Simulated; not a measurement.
**Nb, alloy series**

The reference is Nb in the bcc (W type) structure (space group Im-3m, No. 229).

```yaml
crystal:
  lattice:
    - [-1.63563, 1.63563, 1.63563]
    - [1.63563, -1.63563, 1.63563]
    - [1.63563, 1.63563, -1.63563]
  atoms:
    - { symbol: Nb, position: [0.00000, 0.00000, 0.00000] }
```

The other end (x = 1) is Zr in the bcc (W type) structure (space group Im-3m, No. 229; a model cell): 21.81 Å³/atom, gap zero; this end may not be an ambient phase.

Zr replaces a fraction x of Nb; each row is one arrangement (x, atoms in the cell, starting space group or random), fully relaxed.

The values are results of PBEsol, no spin-orbit coupling, not measurements.

Notes on the quantities. deviation of the volume from the linear: Vegard-type) interpolation; mixing energy: to 0.01 eV only: unlike meshes or grids.

```tsv
change	shortest interatomic distance	deviation of the volume from the linear	mixing energy
base	2.833 Å	–	–
x(Zr) = 0.25, 4 atoms, P4/mmm	2.882 Å	-0.8 %	+0.07 eV/atom
x(Zr) = 0.5, 4 atoms, Fd-3m	2.932 Å	-1.3 %	+0.06 eV/atom
x(Zr) = 0.5, 4 atoms, P2_1/m	2.751 Å	-0.1 %	+0.04 eV/atom
x(Zr) = 0.667, 3 atoms, P-3m1	2.908 Å	-0.5 %	+0.04 eV/atom
```

Each cell is one ordered arrangement of few atoms, which overstates ordering effects compared with a random alloy. Whether these cells are dynamically stable was not tested. The final runs are not spin-polarised. An odd electron count without spin: ZrNb3 and Zr2Nb. ZrNb3, ZrNb and Zr2Nb have a high density of states at the Fermi level and may be magnetic at this level. This is not the structure that Zr has at room temperature and ambient pressure.
